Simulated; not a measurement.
LiNbO₃ under load (space group R3c), the program with PBEsol, rigid bands. Condition of this run: hydrostatic pressure -2 GPa (the target of the relaxation). Band gap 3.47 eV, N_c = 4.84e20 cm⁻³ and N_v = 5.78e20 cm⁻³ at 300 K, conductivity masses along z (a = (2.58, 1.49, 4.63) Å; b = (-2.58, 1.49, 4.63) Å; c = (0.00, -2.98, 4.63) Å) of 1.20 mₑ (electrons) and 5.20 mₑ (holes). Take k_BT = 0.02585 eV.

Q: Find the intrinsic carrier density and the intrinsic Fermi level.

A: n_i = √(N_c N_v) exp(−E_g/2k_BT) = 5.29e20 × exp(−67.11) = 3.8e-9 cm⁻³. The level lies (k_BT/2) ln(N_v/N_c) = 2 meV from mid-gap (positive towards the conduction band). Each 0.1 eV added to the gap lowers n_i by a factor of 6.9.

Q: What thermal injection velocity √(2k_BT/πm) limits a ballistic channel along the direction named?

A: 4.91e6 cm/s for electrons and 2.36e6 cm/s for holes, a ratio of √(m_h/m_e) = 2.08, for dilute carriers.

Q: A film of it is 5 nm thick, with its normal along the direction named. Estimate the confinement energies in an infinite well.

A: ħ²π²/(2m t²) = 0.376 eV·nm²/(m/mₑ × t²) gives 12.5 meV for electrons and 2.89 meV for holes, so the gap would widen to about 3.49 eV. Finite barriers and nonparabolic bands lower this, and with several valleys or bands the heaviest mass along the normal sets the lowest level, not this average.

Rigid bands with the computed gap; masses take one relaxation time for all states. Spin-orbit coupling is left out; where it splits the top of the valence band, N_v and the p-type Seebeck coefficient come out somewhat high without it.
